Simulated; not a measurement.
# Response to strain in Na

The parent structure is Na in the bcc (W type) structure (space group Im-3m, No. 229; a = 4.173 Å; relaxed with 0.1 eV smearing). Axes: x, y, z lie along the cube axes.

Strains are applied to the cell and any free atomic positions relax; under biaxial strain the out-of-plane vector relaxes too.

All numbers come from PBEsol (plane waves to 420 eV, PAW, without spin-orbit coupling).

Notes on the quantities. in-plane stress: mean in-plane stress (compression positive).

```json
[
 {"case": "base", "volume per atom": "36.35 Å³", "in-plane stress": "–"},
 {"case": "biaxial strain −3.00 %, plane normal [001], relaxed out of plane", "volume per atom": "36.22 Å³", "in-plane stress": "0.0 GPa"},
 {"case": "biaxial strain −2.50 %, plane normal [001], relaxed out of plane", "volume per atom": "36.21 Å³", "in-plane stress": "0.0 GPa"},
 {"case": "biaxial strain −2.00 %, plane normal [001], relaxed out of plane", "volume per atom": "36.21 Å³", "in-plane stress": "0.0 GPa"},
 {"case": "biaxial strain −1.50 %, plane normal [001], relaxed out of plane", "volume per atom": "36.21 Å³", "in-plane stress": "0.0 GPa"},
 {"case": "biaxial strain −1.00 %, plane normal [001], relaxed out of plane", "volume per atom": "36.24 Å³", "in-plane stress": "0.0 GPa"},
 {"case": "biaxial strain −0.50 %, plane normal [001], relaxed out of plane", "volume per atom": "36.28 Å³", "in-plane stress": "0.0 GPa"},
 {"case": "biaxial strain +1.00 %, plane normal [001], relaxed out of plane", "volume per atom": "36.49 Å³", "in-plane stress": "0.0 GPa"},
 {"case": "biaxial strain +1.50 %, plane normal [001], relaxed out of plane", "volume per atom": "36.59 Å³", "in-plane stress": "-0.1 GPa"},
 {"case": "biaxial strain +2.00 %, plane normal [001], relaxed out of plane", "volume per atom": "36.69 Å³", "in-plane stress": "-0.1 GPa"}
]
```

Whether these cells are dynamically stable was not tested.

The program is a first-principles code.
